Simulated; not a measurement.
# ZnS: band gap against strain

ZnS (zinc blende, F-43m, 20.162 Å³/atom at rest) under an equal strain ε in the (001) plane with the normal axis free, as in a coherent film. PBE in a plane-wave DFT program (PAW, default set), 420 eV, 10×10×10 Γ-centred mesh, Fermi-Dirac smearing 0.05 eV; ions are relaxed within the symmetry of each cell. Gaps are the smallest over the k-mesh and a band path, without spin-orbit coupling; in all rows the valence edge lies at Γ and the conduction edge at Γ.

Here s stands for strain and Eg for gap.

| strain (%) | gap (eV) |
|---|---|
| 0.00 | 2.015 |
| 0.50 | 1.973 |
| 1.00 | 1.931 |
| 1.50 | 1.890 |
| 3.00 | ? |

Taking a straight line for Eg over the 4 complete rows: Means: s 0.75000, Eg 1.9523. About the means, the sum of products is -0.10425 and the sum of squares of s is 1.2500; the slope is their ratio. Least squares gives Eg = 2.0148 - 0.08340·s. Residuals (row less fit): 0.0002, -0.0001, -0.0004, 0.0003; standard error 0.0004 (degrees of freedom: 2). Over these rows the gap moves by -8.3 ± 0.03 eV per unit strain.

**Question.** What does the fit predict for Eg at s = 3.00, and how far is the calculated value from it?

**Answer.** Eg = 2.0148 - 0.08340 × 3.0 = 1.7646 eV. The calculation gives 1.774 eV, 0.0094 eV above the prediction (3.9 % of the range of Eg in the table). The row lies outside the fitted rows, so this is an extrapolation. The fitted rows scatter only by rounding.

One order more, fitted to all 7 runs of the series, follows each within 0.001, so the miss is the next term of a smooth law. Rows are the converged runs of the series near zero and its far end; series whose fitted rows scatter by over a few per cent of the range, as at a crossing or softening among them, aren't shown in this form. Most that stay on the fit to the last digits aren't either.
